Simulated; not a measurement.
# (Ga,In)2O3: Ga₃InO₆

A 20-atom cell of (Ga,In)2O3 started in the corundum structure, site fractions Ga 0.750, In 0.250, short-range order 0.00 in the first shell of the mixed sites (0 is random, a negative value favours unlike neighbours), space group P2 at the end.

The mixing enthalpy is taken against the end members in the corundum type (which need not be the stable form of Ga2O3 and In2O3), relaxed in the same cell and mesh.

Methods: PBE (plane waves to 420 eV, PAW); PBE with spin-orbit coupling (plane waves to 420 eV, PAW); HSE06 (plane waves to 420 eV, PAW). Geometries and values that name no level are of the first. Values not marked SOC have no spin–orbit coupling; PBE gaps are too small against experiment. Its k-point mesh 5×4×3, Fermi–Dirac width 0.01 eV. HSE06 ran on meshes of its own (3×3×2); its edges and gaps are taken over the mesh and over extra points off it, mostly where PBE has its edges.

| Property | Value |
|---|---|
| volume per atom | 10.86 Å³ |
| Ga–O bonds | 2.049 Å on average, from 1.945 to 2.273 (36) |
| In–O bonds | 2.186 Å on average, from 2.088 to 2.301 (12) |
| mixing enthalpy per site of the mixed sublattice | 82 meV |
| departure of the mean lattice parameter from Vegard's line | +0.2 % |
| PBE gap over the mesh and listed points off it | 1.70 eV |
| HSE06 gap (3×3×2 mesh) | 3.35 eV |
| PBE+SOC gap over the mesh and listed points off it | 1.70 eV |

```xyz
20
Lattice="2.5911 -4.4878 0.0000 2.5899 1.4953 4.6325 -5.2254 -3.0169 4.6666" Properties=species:S:1:pos:R:3 pbc="T T T"
In     0.0295     0.0245     1.9530
Ga    -0.0698    -3.0326     6.6854
Ga    -2.5870    -1.4948     7.2864
Ga    -0.0826    -3.0228     2.6563
In    -0.0588    -0.0265     5.0127
Ga    -2.5871    -4.4859     4.9469
Ga    -2.6602    -1.5371     4.3459
Ga     2.6363    -1.4531     4.3094
O      0.8961    -4.5312     3.4751
O     -1.6160    -2.9883     8.1251
O     -1.1199    -1.6033     5.8868
O      1.5423    -2.8903     1.0723
O     -1.8468    -5.8519     3.4999
O      0.8359    -1.4742     3.4829
O     -0.7287    -1.7548     1.1666
O     -0.8104    -4.6565     5.8162
O     -1.8523    -3.1248     3.5072
O      3.4533    -3.0548     3.4907
O      1.7092    -2.7940     5.8935
O     -3.2998    -2.8619     5.7455
```
